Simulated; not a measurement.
Start of a relaxation of (AlN)8/(TiN)6 rock salt (001) superlattice on AlN (AlN held in this type, which need not be the stable form):

```
CELL_PARAMETERS angstrom
      2.87831     0.00000     0.00000
      0.00000     2.87831     0.00000
      0.00000     0.00000    29.41177
ATOMIC_POSITIONS crystal
  Al 0.00000 0.00000 0.00000
  N  0.50000 0.50000 0.00000
  Al 0.50000 0.50000 0.06920
  N  0.00000 0.00000 0.06920
  Al 0.00000 0.00000 0.13840
  N  0.50000 0.50000 0.13840
  Al 0.50000 0.50000 0.20760
  N  0.00000 0.00000 0.20760
  Al 0.00000 0.00000 0.27680
  N  0.50000 0.50000 0.27680
  Al 0.50000 0.50000 0.34599
  N  0.00000 0.00000 0.34599
  Al 0.00000 0.00000 0.41519
  N  0.50000 0.50000 0.41519
  Al 0.50000 0.50000 0.48439
  N  0.00000 0.00000 0.48439
  Ti 0.00000 0.00000 0.55619
  N  0.50000 0.50000 0.55619
  Ti 0.50000 0.50000 0.63059
  N  0.00000 0.00000 0.63059
  Ti 0.00000 0.00000 0.70500
  N  0.50000 0.50000 0.70500
  Ti 0.50000 0.50000 0.77940
  N  0.00000 0.00000 0.77940
  Ti 0.00000 0.00000 0.85380
  N  0.50000 0.50000 0.85380
  Ti 0.50000 0.50000 0.92820
  N  0.00000 0.00000 0.92820
```

Computed with PBE (plane waves to 420 eV, PAW). No spin–orbit coupling; the runs are not spin-polarised. Its k-point mesh 13×13×2, Fermi–Dirac width 0.05 eV.

Held fixed: cell quantities a, b, angles; free forces relaxed under 0.02 eV/Å.

### Question
What does it relax into, and how much energy is released?

### Answer
The energy falls by 0.267 eV, and the end has space group P4/nmm, which the start had and the run cannot lower.

```
CELL_PARAMETERS angstrom
      2.87831     0.00000     0.00000
      0.00000     2.87831     0.00000
      0.00000     0.00000    29.41325
ATOMIC_POSITIONS crystal
  Al 0.00000 0.00000 0.99977
  N  0.50000 0.50000 0.99994
  Al 0.50000 0.50000 0.06918
  N  0.00000 0.00000 0.06918
  Al 0.00000 0.00000 0.13840
  N  0.50000 0.50000 0.13840
  Al 0.50000 0.50000 0.20760
  N  0.00000 0.00000 0.20760
  Al 0.00000 0.00000 0.27679
  N  0.50000 0.50000 0.27679
  Al 0.50000 0.50000 0.34599
  N  0.00000 0.00000 0.34599
  Al 0.00000 0.00000 0.41521
  N  0.50000 0.50000 0.41521
  Al 0.50000 0.50000 0.48462
  N  0.00000 0.00000 0.48445
  Ti 0.00000 0.00000 0.56038
  N  0.50000 0.50000 0.55535
  Ti 0.50000 0.50000 0.63084
  N  0.00000 0.00000 0.63248
  Ti 0.00000 0.00000 0.70521
  N  0.50000 0.50000 0.70521
  Ti 0.50000 0.50000 0.77918
  N  0.00000 0.00000 0.77918
  Ti 0.00000 0.00000 0.85356
  N  0.50000 0.50000 0.85191
  Ti 0.50000 0.50000 0.92401
  N  0.00000 0.00000 0.92904
```
